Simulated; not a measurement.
## TaN, response to strain

The parent structure is TaN in the rock salt structure (space group Fm-3m, No. 225; a = 4.416 Å; relaxed with 0.1 eV smearing). Axes: x, y, z lie along the cube axes.

Strains are applied to the cell and any free atomic positions relax; under biaxial strain the out-of-plane vector relaxes too; under stress the whole cell relaxes.

Calculations: PBE (PAW, no spin-orbit coupling), earlier PAW set.

Notes on the quantities. energy relative to the base: free energy F; pressure: mean of the normal stresses, compression positive.

| change | volume per atom | energy relative to the base | pressure |
|---|---|---|---|
| base | 10.77 Å³ | 0 meV/atom | 0.0 GPa |
| biaxial strain +1.20 %, plane normal [001], relaxed out of plane | 10.98 Å³ | +7.4 meV/atom | -5.9 GPa |
| biaxial strain +0.89 %, plane normal [110], relaxed out of plane | 10.86 Å³ | [?] | [?] |
| biaxial strain +1.21 %, plane normal [110], relaxed out of plane | 10.90 Å³ | +4.7 meV/atom | -3.8 GPa |
| isotropic strain −1.62 % | 10.25 Å³ | +28 meV/atom | 18.0 GPa |
| isotropic strain +3.78 % | 12.04 Å³ | +125 meV/atom | -28.6 GPa |
| uniaxial strain ε_xx = −2.36 % | 10.51 Å³ | +15 meV/atom | 8.8 GPa |
| uniaxial strain ε_xx = +2.20 % | 11.01 Å³ | +11 meV/atom | -6.5 GPa |
| uniaxial stress, 8 GPa tension along x | 10.86 Å³ | +3.6 meV/atom | – |
| uniaxial stress, 1 GPa tension along z | 10.78 Å³ | +0.1 meV/atom | – |

### Question
Complete the table.

### Answer

- biaxial strain +0.89 %, plane normal [110], relaxed out of plane, energy relative to the base: +2.6 meV/atom
- biaxial strain +0.89 %, plane normal [110], relaxed out of plane, pressure: -2.8 GPa

A biaxial case was relaxed in a doubled cell and then solved in the primitive one. Stability under load was not tested beyond the relaxation. All final runs are without spin polarisation. This is not the structure that TaN has at room temperature and ambient pressure.
